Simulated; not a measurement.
Arrangements of (Ga,In)As (zinc blende start, 32 atoms, Ga 0.625, In 0.375; order 0 is random, negative favours unlike neighbours; against end members of that type):

A. P1 cell, first-shell order -0.02
B. P-4m2 cell, first-shell order -0.24
C. P1 cell, first-shell order -0.11
D. Pm cell, first-shell order -0.07

All values below come from PBE (plane waves to 420 eV, PAW). Scalar-relativistic, without spin–orbit coupling; PBE gaps are too small against experiment.

Question: Order them by mixing enthalpy, lowest first.

Answer: A (28 meV/site), D (30 meV/site), C (32 meV/site), B (36 meV/site)
